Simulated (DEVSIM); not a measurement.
Device: Ni/Ta2O5/SiO2/p-Si capacitor, at 300 K.

```
layer (left to right)  material  thickness (nm)  Na (cm⁻³)
---------------------  --------  --------------  ---------
1                         Ta2O5            19.0          -
2                          SiO2            1.40          -
3                            Si           11000     2.5e15
```

Metal gate on the left, work function 5.1 eV. Fixed charge at the semiconductor interface 1.9e10 cm⁻² (in units of +e); interface traps 3e11 cm⁻² eV⁻¹, uniform in energy, neutral level at 0.5 of the gap above the valence band.

This is a model device: material constants are rounded textbook-type values typed into the input, and sizes, dopings and lifetimes were drawn at random. Values at 300 K.

```csv
parameter,Ta2O5,SiO2,Si
gap (eV),4.4,9,1.124
affinity (eV),3.3,0.9,4.05
permittivity,24,3.9,11.7
Nc (cm⁻³),-,-,2.86e19
Nv (cm⁻³),-,-,3.1e19
```

Model (solved in DEVSIM): 1D Poisson equation in equilibrium, Boltzmann statistics, complete ionisation; no quantum confinement or tunnelling. Metal contacts follow the ideal Schottky-Mott rule: no Fermi-level pinning, no interface dipoles.

Tabulate band edges, carrier densities and field at 0.6 V on the gate.

Energies count from the Fermi level of the right contact; mesh points crowd at the junctions.

```tsv
x (μm)	Ec (eV)	Ev (eV)	n (cm⁻³)	p (cm⁻³)	field (V/cm)
0.000	1.200	-3.200	< 1e2	< 1e2	8900
0.001907	1.202	-3.198	< 1e2	< 1e2	8900
0.006553	1.206	-3.194	< 1e2	< 1e2	8900
0.01417	1.213	-3.187	< 1e2	< 1e2	8900
0.01845	1.216	-3.184	< 1e2	< 1e2	8900
0.01959	3.620	-5.380	< 1e2	< 1e2	55000
0.02044	0.475	-0.649	3.0e11	3.8e8	17000
0.02390	0.481	-0.643	2.4e11	4.8e8	17000
0.03211	0.494	-0.630	1.4e11	8.2e8	17000
0.05483	0.531	-0.593	3.4e10	3.4e9	16000
0.1176	0.623	-0.501	9.8e8	1.2e11	13000
0.4009	0.850	-0.274	150000	7.7e14	3100
1.074	0.880	-0.244	47000	2.5e15	≈ 0
2.936	0.880	-0.244	46000	2.5e15	≈ 0
8.322	0.880	-0.244	46000	2.5e15	≈ 0
10.04	0.880	-0.244	46000	2.5e15	≈ 0
10.66	0.880	-0.244	46000	2.5e15	≈ 0
10.89	0.880	-0.244	46000	2.5e15	≈ 0
10.99	0.880	-0.244	46000	2.5e15	≈ 0
11.01	0.880	-0.244	46000	2.5e15	≈ 0
11.02	0.880	-0.244	46000	2.5e15	≈ 0
11.02	0.880	-0.244	46000	2.5e15	≈ 0
```
